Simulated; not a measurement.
Consider B vacancy in BN (P6_3mc), charge state -3. All values below come from PBE, PAW (plane waves to 420 eV).

128-site cell at the relaxed PBE lattice, the Γ point alone, smearing 0.01 eV, spin-restricted, no finite-size correction. Energies are static. The host's phase is taken as given; its stability against other phases was not computed. The charge state is imposed; whether it is stable for some Fermi level was not computed. Forms of the defect that were not tried may lie lower.

Barriers: single points on a 2×2×2 k-point mesh shifted by half a step along c at the bands' geometries (they differ from the bands' own by up to 0.06 eV, and are uncertain by about as much).

The step: one B atom jumps into the vacancy from a nearby B site. Atoms about the jump, Cartesian Å from the middle of the jump, before and after:

```
atom     x0     y0     z0     x1     y1     z1
----  -----  -----  -----  -----  -----  -----
B1     0.00  -0.71  -1.02   0.00   0.71   1.02
N2     0.00   0.71  -0.65   0.00   0.86  -0.45
N3     0.00  -0.92   1.66   0.00  -0.77   1.58
B4    -1.23  -1.48   1.11  -1.28  -1.51   1.02
B5     1.23  -1.48   1.11   1.28  -1.51   1.02
N6    -1.27  -1.50  -0.50  -1.41  -1.58  -0.45
N7     1.27  -1.50  -0.50   1.41  -1.58  -0.45
N8    -1.41   1.52   1.66  -1.29   1.45   1.61
B9    -1.23   1.42  -1.02  -1.23   1.42  -1.01
B10    1.23   1.42  -1.02   1.23   1.42  -1.01
N11    1.41   1.52   1.66   1.29   1.45   1.61
B12   -2.51   0.73   1.11  -2.55   0.70   1.08
B13    2.51   0.73   1.11   2.55   0.70   1.08
N14   -2.55   0.71  -0.50  -2.55   0.71  -0.49
N15    2.55   0.71  -0.50   2.55   0.71  -0.49
B16    0.00  -0.78   3.13   0.00  -0.77   3.15
N17   -2.55  -0.77   1.62  -2.57  -0.76   1.61
N18    2.55  -0.77   1.62   2.57  -0.76   1.61
B19   -2.54  -0.76  -1.02  -2.51  -0.80  -1.01
B20    2.54  -0.76  -1.02   2.51  -0.80  -1.01
N21    0.00  -0.78  -2.66   0.00  -0.77  -2.76
B22   -1.28   2.87   1.11  -1.28   2.91   1.07
B23    1.28   2.87   1.11   1.28   2.91   1.07
N24    0.00   0.71   3.69   0.00   0.72   3.68
N25   -1.28   2.91  -0.50  -1.29   2.94  -0.50
B26   -1.28   1.45   3.13  -1.27   1.44   3.18
N27    1.28   2.91  -0.50   1.29   2.94  -0.50
B28    1.28   1.45   3.13   1.27   1.44   3.18
B29   -1.28  -2.97  -1.02  -1.28  -2.93  -1.01
B30    1.28  -2.97  -1.02   1.28  -2.93  -1.01
N31   -1.29  -3.00   1.61  -1.28  -3.00   1.61
N32    1.29  -3.00   1.61   1.28  -3.00   1.61
N33   -1.29   1.45  -2.66  -1.27   1.44  -2.62
B34    0.00   0.71  -3.19   0.00   0.65  -3.13
N35    1.29   1.45  -2.66   1.27   1.44  -2.62
B36    0.00  -3.71   1.10   0.00  -3.71   1.08
N37    0.00  -3.72  -0.50   0.00  -3.72  -0.49
N38   -1.29  -1.51   3.73  -1.29  -1.51   3.68
N39    1.29  -1.51   3.73   1.29  -1.51   3.68
B40   -2.55  -0.77   3.19  -2.55  -0.77   3.18
B41    2.55  -0.77   3.19   2.55  -0.77   3.18
N42    0.00   3.66   1.62   0.00   3.66   1.61
B43   -1.27  -1.50  -3.15  -1.23  -1.48  -3.13
B44    0.00   3.64  -1.02   0.00   3.65  -1.02
B45    1.27  -1.50  -3.15   1.23  -1.48  -3.13
N46   -2.55  -0.77  -2.61  -2.55  -0.77  -2.62
N47    2.55  -0.77  -2.61   2.55  -0.77  -2.62
```

**Question.** Predict the transition state.

**Answer.** 
| atom | x | y | z |
|---|---|---|---|
| B1 | -0.01 | -0.07 | 0.38 |
| N2 | 0.00 | 0.84 | -0.60 |
| N3 | 0.00 | -0.89 | 1.57 |
| B4 | -1.35 | -1.58 | 1.07 |
| B5 | 1.35 | -1.58 | 1.07 |
| N6 | -1.39 | -1.55 | -0.42 |
| N7 | 1.40 | -1.55 | -0.42 |
| N8 | -1.40 | 1.49 | 1.64 |
| B9 | -1.27 | 1.45 | -1.05 |
| B10 | 1.27 | 1.45 | -1.05 |
| N11 | 1.40 | 1.49 | 1.64 |
| B12 | -2.54 | 0.73 | 1.10 |
| B13 | 2.54 | 0.73 | 1.10 |
| N14 | -2.56 | 0.71 | -0.50 |
| N15 | 2.56 | 0.71 | -0.50 |
| B16 | 0.00 | -0.74 | 3.15 |
| N17 | -2.58 | -0.78 | 1.63 |
| N18 | 2.57 | -0.77 | 1.63 |
| B19 | -2.53 | -0.78 | -1.00 |
| B20 | 2.53 | -0.78 | -1.00 |
| N21 | 0.00 | -0.76 | -2.76 |
| B22 | -1.28 | 2.86 | 1.09 |
| B23 | 1.28 | 2.86 | 1.09 |
| N24 | 0.00 | 0.72 | 3.66 |
| N25 | -1.29 | 2.93 | -0.51 |
| B26 | -1.29 | 1.44 | 3.13 |
| N27 | 1.29 | 2.93 | -0.51 |
| B28 | 1.29 | 1.45 | 3.13 |
| B29 | -1.27 | -2.92 | -1.00 |
| B30 | 1.27 | -2.93 | -1.01 |
| N31 | -1.29 | -3.03 | 1.63 |
| N32 | 1.29 | -3.03 | 1.62 |
| N33 | -1.29 | 1.45 | -2.65 |
| B34 | 0.00 | 0.67 | -3.17 |
| N35 | 1.29 | 1.45 | -2.65 |
| B36 | 0.00 | -3.73 | 1.09 |
| N37 | 0.00 | -3.71 | -0.49 |
| N38 | -1.29 | -1.51 | 3.68 |
| N39 | 1.29 | -1.51 | 3.68 |
| B40 | -2.56 | -0.77 | 3.19 |
| B41 | 2.55 | -0.77 | 3.19 |
| N42 | 0.00 | 3.64 | 1.61 |
| B43 | -1.23 | -1.47 | -3.13 |
| B44 | 0.00 | 3.65 | -1.02 |
| B45 | 1.23 | -1.47 | -3.13 |
| N46 | -2.55 | -0.77 | -2.61 |
| N47 | 2.55 | -0.77 | -2.61 |
It lies 3.37 eV above the start and 3.37 eV above the end. The check of the saddle point's order was inconclusive, and it lies on a symmetry element of the cell, where a band can be held.
